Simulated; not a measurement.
A bare Mo wire along [100], 9 atoms a period, stretched and compressed along its axis from its relaxed period of 3.062 Å, atoms relaxed at each length.

These are PBE (plane waves to 420 eV, PAW) values and carry that method's errors. Mesh 1×1×20. No spin polarisation, so a magnetic state wasn't tested. Isolated but for its images some 11 Å away. An idealised model, cut from the bulk lattice. Symmetry and one short period hold its shape; lower forms weren't sought. Values not marked SOC lack spin–orbit coupling. Buckling under compression is shut out by symmetry and the short period. Energies are free energies at a Fermi–Dirac width of 0.05 eV, from the unstrained cell.

```
strain (%)  energy (meV a period)  axial force (nN)
----------  ---------------------  ----------------
-3.0                            ?                 ?
-1.5                            ?                 ?
0.0                             0             +0.01
+1.5                          +36             +2.45
+3.0                         +139             +4.65
+6.0                         +509             +8.05
```

Question: Fill in the missing entries.

Answer: 
- -3.0, energy (meV a period): +160
- -3.0, axial force (nN): -5.76
- -1.5, energy (meV a period): +39
- -1.5, axial force (nN): -2.76
